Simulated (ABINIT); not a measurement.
**One base run on SrS (Fm-3m, 2 atoms in the cell) and variants with one or a few settings moved**

```xyz
2
Lattice="0.0000 2.9602 2.9602 2.9602 0.0000 2.9602 2.9602 2.9602 0.0000" Properties=species:S:1:pos:R:3 pbc="T T T"
Sr     0.0000     0.0000     0.0000
S      2.9602     2.9602     2.9602
```

Base run A: ABINIT with LDA (PW92), PAW (JTH v2.0 LDA PAW), self-consistent single point.

Its settings: pseudos = [Sr.LDA_PW-JTH.xml, S.LDA_PW-JTH.xml]; ecut = 42 Ry; pawecutdg = 84 Ry; pawxcdev = 0; occopt = 1; ngkpt = 8 8 8; nshiftk = 1; shiftk = 0 0 0; potentials = JTH v2.0 LDA PAW; nband = 10; kptopt = 1; nstep = 60; tolvrs = 1e-12; diemac = 4.

The starting cell comes from a database of computed structures (which also holds hypothetical and non-ambient phases and stackings), without a prior relaxation at this level. Its lattice was rescaled by a random factor within 2.5 % of one.

ΔF is the free energy per atom less that of run A. A dash stands where there is no value to compare (another energy zero or no entropy term, no result, no spin, no clean gap, or a mesh too coarse for one). Absolute energies have different zeros for different potentials, functionals, Hubbard and dispersion terms and are not compared across them.

Run A gave: pressure (GPa) -0.55; gap on the mesh (eV) 2.162; k-points 29.

Runs:
- B: occopt: 1 → 3; nband: 10 → 13; tsmear: default → 0.0110248 Ha
- C: nband: 10 → 20; kptopt: 1 → 4; nspinor: default → 2; nspden: default → 1 [LDA (PW92), spin-orbit coupling]
- D: ngkpt: 8 8 8 → 5 5 5
- E: kptopt: 1 → 2; nsym: default → 1
- F: pseudos: [Sr.LDA_PW-JTH.xml, S.LDA_PW-JTH.xml] → [Sr.GGA_PBE-JTH.xml, S.GGA_PBE-JTH.xml]; ngkpt: 8 8 8 → 7 7 7; potentials: JTH v2.0 LDA PAW → JTH v2.0 PBE PAW [PBE]
- G: tolvrs: 1e-12 → default; toldfe: default → 3.7e-06 Ha
- H: pawntheta: default → 8; pawnphi: default → 9
- I: tolvrs: 1e-12 → default; toldfe: default → 1e-10 Ha
- J: wfoptalg: default → 0
- K: diemix: default → 0.8

Question: What does run F change against A?

Answer: The pressure goes from -0.55 to 3.77 GPa and the gap on the mesh goes from 2.162 to 2.446 eV. The gap's rise isn't due to the functional alone: the odd 7 7 7 mesh misses the X point, where the conduction band has its minimum, and the 8 8 8 mesh of run A includes it.

Question: What does run B change against A?

Answer: The free energy falls by 1.2 meV/atom, the pressure moves little (-0.55 to -0.56 GPa) and the gap on the mesh moves little (2.162 to 2.166 eV).

| run | ΔF (meV/atom) | pressure (GPa) | gap on the mesh (eV) | k-points |
|---|---|---|---|---|
| A | 0.00 | -0.55 | 2.162 | 29 |
| B | -1.16 | -0.56 | 2.166 | 29 |
| C | – | -0.55 | 2.123 | 32 |
| D | 1.02 | -0.53 | 2.295 | 10 |
| E | 0.00 | -0.55 | 2.162 | 260 |
| F | – | 3.77 | 2.446 | 20 |
| G | 0.00 | -0.57 | 2.162 | 29 |
| H | 0.00 | -0.55 | 2.162 | 29 |
| I | 0.00 | -0.55 | 2.162 | 29 |
| J | 0.00 | -0.55 | 2.162 | 29 |
| K | 0.00 | -0.55 | 2.162 | 29 |
